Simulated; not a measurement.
The parent structure is CdSe in the zinc blende structure (space group F-43m, No. 216; a = 6.0816 Å). Axes: x, y, z lie along the cube axes.

Computed with an electronic-structure code, PBEsol, PAW, cutoff 420 eV, spin-orbit coupling left out.

Before the change:

| Quantity | Value |
|---|---|
| Pressure | 0.0 kbar |
| Electron mass | 0.049 mₑ (at Γ) |
| Valence-band top at Γ | 0.00, 0.00, 0.00 eV |

Modification: biaxial strain −1.00 %, plane normal [001], relaxed out of plane (Cartesian); in-plane vectors clamped, the third vector and the atoms free.

### Question
Estimate the effect on the pressure, electron mass and valence-band top at Γ.

### Answer
The pressure (mean of the normal stresses, compression positive) goes from zero to 3.0 kbar; the electron mass goes from 0.049 mₑ (at Γ) to 0.053 mₑ out of plane, 0.048 mₑ in plane (at Γ); the valence-band top at Γ (three highest levels, from the VBM) changes from 0.00, 0.00, 0.00 eV to 0.00, 0.00, -0.08 eV.

The levels and masses belong to the bands next to the band gap. Masses are band curvatures over ±0.01 Å⁻¹ around the edge. No phonon test of stability was made.
